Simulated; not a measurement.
Subject: the energy of one form of AgI over another. The value is E(A) − E(B), in meV per atom.

A: AgI (wurtzite, P6₃mc), 4 atoms in the cell, k-point mesh 12×12×6 on the run's own vectors.
```cif
data_Ag2I2
_chemical_formula_sum 'Ag2 I2'
_space_group_name_H-M_alt 'P 1'
_space_group_IT_number 1
_cell_length_a 4.69089
_cell_length_b 4.69089
_cell_length_c 7.64764
_cell_angle_alpha 90.000
_cell_angle_beta 90.000
_cell_angle_gamma 120.000
loop_
_space_group_symop_operation_xyz
  'x, y, z'
loop_
_atom_site_label
_atom_site_type_symbol
_atom_site_fract_x
_atom_site_fract_y
_atom_site_fract_z
_atom_site_occupancy
Ag1 Ag 0.33333 0.66667 0.00190 1
Ag2 Ag 0.66667 0.33333 0.50190 1
I1 I 0.33333 0.66667 0.37800 1
I2 I 0.66667 0.33333 0.87800 1
```

B: AgI (zinc blende, F-43m), 2 atoms in the cell, k-point mesh 10×10×10 on the run's own vectors.
```cif
data_Ag4I4
_chemical_formula_sum 'Ag4 I4'
_space_group_name_H-M_alt 'F-43m'
_space_group_IT_number 216
_space_group_name_Hall 'F -4 2 3'
_cell_length_a 6.62824
_cell_length_b 6.62824
_cell_length_c 6.62824
_cell_angle_alpha 90.000
_cell_angle_beta 90.000
_cell_angle_gamma 90.000
loop_
_atom_site_label
_atom_site_type_symbol
_atom_site_symmetry_multiplicity
_atom_site_Wyckoff_symbol
_atom_site_fract_x
_atom_site_fract_y
_atom_site_fract_z
_atom_site_occupancy
Ag1 Ag 4 a 0.00000 0.00000 0.00000 1
I1 I 4 c 0.25000 0.25000 0.25000 1
```
(The calculation used a cell of 2 atoms; values per cell refer to that cell.)

Computed with an electronic-structure code (plane waves, PAW), the program's default PAW set, cutoff 420 eV, 500 eV for r2SCAN. The structures are at rest with PBE; other levels are single points on them. HSE06 runs on coarser k-point meshes, mended by the PBE difference between the two meshes. Neutral cells; Fermi-Dirac smearing of at most 0.05 eV in the solids, energies taken to zero width. The lattices are those relaxed with PBE, so at other levels the solids can be strained, which adds to the spread. A dispersion term (D3(BJ), or D4 for r2SCAN) was computed beside these levels and is taken off wherever the name lacks it. Static lattices, no vibrational contributions. Spin-orbit coupling is left out.

Question: What is the computed value (HSE06)?

Answer: 0 meV/atom for A less B, too close to call.

Question: How does the value move with the functional?

Answer: 
| Functional | value (meV/atom) | less HSE06 |
|---|---|---|
| r2SCAN | 0 | 0 |

The levels span only 0 meV/atom, too little to tell them apart.

The program is a quantum-chemistry and plane-wave code.
